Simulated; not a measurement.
A run: Mo with a change (tensor shear ε_xy = +0.29 %); PBE (PAW, scalar-relativistic without spin-orbit coupling).

Input:

Input:
```yaml
crystal:
  lattice:
    - [-1.5759889216, 1.5759889216, 1.5805725821]
    - [1.5759889216, -1.5759889216, 1.5805725821]
    - [1.5851562425, 1.5851562425, -1.5805725821]
  atoms:
    - { symbol: Mo, position: [0, 0, 0] }
basis: { ecutwfc: 420, ecutrho_ratio: 4, xc_grid: 2, fft_grid_basis: typed }
kpoints: { mp_grid: { grid: [29, 29, 29] } }
hamiltonian:
  xc: pbe
  dispersion: none
  pseudopotentials: { kind: paw }
scf: { occupations: { method: fermi_dirac, width: 0.1 }, convergence: { dr2_threshold: 0.0000000001 } }
relax: { f_tol: 0.005, max_steps: 50 }
output: { forces: true, stress: true }
checkpoint: { write: state.ck, write_every: 1000 }
```

Output (explanatory and most iteration lines left out):

```
Relaxation: its limit of steps is 50 (relax.max_steps)
Pseudopotential: Mo, paw, valence charge 14
Crystal: 1 atoms, lattice volume = 15.794 Å³
Basis set: ecut = 420 eV, 321 PW (Γ), exchange–correlation on 40×40×40 points (8 copies of the dense FFT grid, shifted against one another)
Bands: 11, of which v1, the nominal top of the filled ones, is band 7 counted from 1 (6 counted from 0)
Symmetry: 8 space group operations
Space group: Fmmm (ITA 69), of the structure as read, at distance tolerance 2.5e-5 Å
k-points: 3375 of 24389
Functional: x = pbe(κ = 0.804, μ = 0.2195149727645171), c = pbe(β = 0.06672455060314922)
SCF iter   1: F=—  HF=-4956.031747 eV  |F-HF|=—  |Δ(HF+E_count)|=         —  Δρ=2.63e-3  dr2=5.83e-4  ethr=1.77e-3  ⟨swp⟩=5.0  Hψ=217125  notcnv=0
SCF iter   2: F=—  HF=-4956.031704 eV  |F-HF|=—  |Δ(HF+E_count)|=   4.30e-5  Δρ=1.29e-3  dr2=1.02e-4  ethr=4.17e-6  ⟨swp⟩=2.7  Hψ=86000  notcnv=0
SCF 1 converged in 8 iterations: F = -4956.031719 eV  dr2 = 4.82e-13
relax step   1: F+E_penalty+E_count = -4956.03171872 eV  Δ(F+E_penalty+E_count) = +0.000e0 eV  max|allowed force component| = 0.000e0 eV/Å  Δτ_max = 0.0000 Å  (8 SCF iters, accepted)
SCF converged after 8 iterations
Free energy (F): -4956.031719 eV
Internal energy: -4956.009813 eV  (E = F + TS)
E sigma→0 (E₀):  -4956.020766 eV
Entropy (-TS):   -0.021906 eV (-21.906 meV/atom)
Fermi energy:    20.852331 eV
--- Forces (eV/Å), atoms counted from 1 ---
  atom   1  Mo     0.00000000     0.00000000    -0.00000000
--- Stress (GPa, compression-positive) ---
        0.005869      -0.576194      -0.000000
       -0.576194       0.005869      -0.000000
       -0.000000      -0.000000       0.008465
  P = ⅓ Tr σ = 0.0067 GPa (0.067 kbar)
--- Relaxed structure (1 steps of the walk, 1 accepted, 0 SCFs on fresh bases) ---
  atoms:
    - { symbol: Mo, position: [0.0, 0.0, 0.0] }
```

The cells carry an imposed strain or load. No phonon test of stability was made. All final runs are without spin polarisation. The cell was made from Mo in the bcc (W type) structure (space group Im-3m, No. 229) by this change: tensor shear ε_xy = +0.29 %.
